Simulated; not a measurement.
Terminations of the (111) face of orthorhombic GeSe against the chemical potential of Se. Δμ(Se) runs from -0.55 eV (Ge-rich) to 0 (Se-rich), a span set by the bulk's formation energy; reservoirs: germanium, trigonal Se. Values are surface energies in J/m², without vibrational terms. Labels give the top and bottom planes; other terminations than these are not in the comparison.

All values below come from PBE with D3(BJ) dispersion (plane waves to 420 eV, PAW).

Terminations: Ge / Ge (stoichiometric); Ge / Ge (excess 2 Ge).

Question: Which termination is lowest at each limit, and at what surface energy?

Answer: Ge-rich: Ge / Ge (stoichiometric), 0.47 J/m²; Se-rich: Ge / Ge (stoichiometric), 0.47 J/m².
